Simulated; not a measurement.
# A computed series for LaAlO3: point defects

The parent structure is the 10-atom primitive cell of LaAlO$_{3}$ (space group R-3c, No. 167) at its relaxed geometry.

```
CELL_PARAMETERS angstrom
      2.70656     1.56263     4.39782
     -2.70656     1.56263     4.39782
      0.00000    -3.12526     4.39782
ATOMIC_POSITIONS crystal
  La 0.25000 0.25000 0.25000
  La 0.75000 0.75000 0.75000
  Al 0.00000 0.00000 0.00000
  Al 0.50000 0.50000 0.50000
  O  0.78890 0.71110 0.25000
  O  0.25000 0.78890 0.71110
  O  0.71110 0.25000 0.78890
  O  0.21110 0.28890 0.75000
  O  0.75000 0.21110 0.28890
  O  0.28890 0.75000 0.21110
```

One neutral defect a cell, atoms relaxed at fixed cell.

All numbers come from PBE, no spin-orbit coupling.

| case | largest displacement of a host atom from its site in the perfect cell | pressure |
|---|---|---|
| perfect cell | – | 0.0 GPa |
| H interstitial (started 1.62 Å from the nearest host atom) | 0.26 Å | ___ |
| La on a Al site (antisite) | 0.46 Å | ___ |
| O on a La site (antisite) | 0.22 Å | -4.7 GPa |
| La vacancy, symmetric start | 0.21 Å | -6.4 GPa |
| Al on a O site (antisite) | 0.70 Å | ___ |

**Question.** Complete the table.

**Answer.** 
- H interstitial (started 1.62 Å from the nearest host atom), pressure: 6.9 GPa
- La on a Al site (antisite), pressure: 58.8 GPa
- Al on a O site (antisite), pressure: 30.5 GPa

LaAlO3 itself is non-magnetic; other magnetic states of the defect cells were not ruled out. In so small a cell the defect repeats every few ångströms: this is an ordered compound, not a dilute defect. A case with no gap was solved on a k-mesh chosen for an insulator, which is coarse for it. Defects with a symmetric start kept the site's symmetry and may sit on a saddle; the others started slightly shaken. Seeded moments were not kept for La on a Al site (antisite) and Al on a O site (antisite).
